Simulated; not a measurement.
# GaCuSe2: response to strain

Take GaCuSe2 in the chalcopyrite structure (space group I-42d, No. 122) as the base.

```yaml
crystal:
  lattice:
    - [-2.83594, 2.83594, 5.63126]
    - [2.83594, -2.83594, 5.63126]
    - [2.83594, 2.83594, -5.63126]
  atoms:
    - { symbol: Cu, position: [0.75000, 0.25000, 0.50000] }
    - { symbol: Cu, position: [0.00000, 0.00000, 0.00000] }
    - { symbol: Ga, position: [0.25000, 0.75000, 0.50000] }
    - { symbol: Ga, position: [0.50000, 0.50000, 0.00000] }
    - { symbol: Se, position: [0.11880, 0.12500, 0.49380] }
    - { symbol: Se, position: [0.63120, 0.62500, 0.50620] }
    - { symbol: Se, position: [0.37500, 0.88120, 0.00620] }
    - { symbol: Se, position: [0.87500, 0.36880, 0.99380] }
```

Cartesian axes are those of the cell as printed.

Strains are applied to the cell and any free atomic positions relax.

Computed with plane-wave PAW DFT at the PBE level (unnamed code 420 eV), no spin-orbit coupling.

Candidates:
(a) isotropic strain −3.63 %
(b) isotropic strain −4.67 %
(c) uniaxial strain ε_zz = −3.32 %
(d) uniaxial strain ε_xx = −5.24 %
(e) uniaxial strain ε_yy = −0.81 %

Before the change:

| Quantity | Value |
|---|---|
| Band gap | zero |

### Question
Order them by band gap, highest first.

### Answer
(b) isotropic strain −4.67 % (0.62 eV), (a) isotropic strain −3.63 % (0.46 eV), (d) uniaxial strain ε_xx = −5.24 % (0.17 eV), (c) uniaxial strain ε_zz = −3.32 % (0.10 eV), (e) uniaxial strain ε_yy = −0.81 % (zero)

No phonon test of stability was made. All final runs are without spin polarisation. Gaps under 0.05 eV, about the width of the smearing, are given as zero. A zero or small gap of GaCuSe2 can be the functional's error rather than a property of the material.
